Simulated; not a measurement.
A one-dimensional Te body, 6 atoms a period, off equilibrium:

```
CELL_PARAMETERS angstrom
     17.50000     0.00000     0.00000
      0.00000    13.50000     0.00000
      0.00000     0.00000     5.92600
ATOMIC_POSITIONS crystal
  Te 0.42280 0.50000 0.00000
  Te 0.32234 0.57518 0.33333
  Te 0.32234 0.42482 0.66667
  Te 0.67766 0.50000 0.00000
  Te 0.57720 0.57518 0.33333
  Te 0.57720 0.42482 0.66667
```

Calculation: PBE+D3(BJ) (plane waves to 420 eV, PAW). Mesh 1×1×52. No spin polarisation. It repeats along c; a and b span vacuum. A hypothetical model. Values not marked SOC lack spin–orbit coupling. Fermi–Dirac width 0.02 eV.

Task: What forces act on the atoms (eV/Å, in the order given)?

Result: 
| atom | Fx | Fy | Fz |
|---|---|---|---|
| Te1 | -0.356 | 0.000 | 0.000 |
| Te2 | 0.274 | -0.573 | 0.262 |
| Te3 | 0.274 | 0.573 | -0.262 |
| Te4 | -0.728 | 0.000 | 0.000 |
| Te5 | 0.268 | -0.477 | -0.011 |
| Te6 | 0.268 | 0.477 | 0.011 |
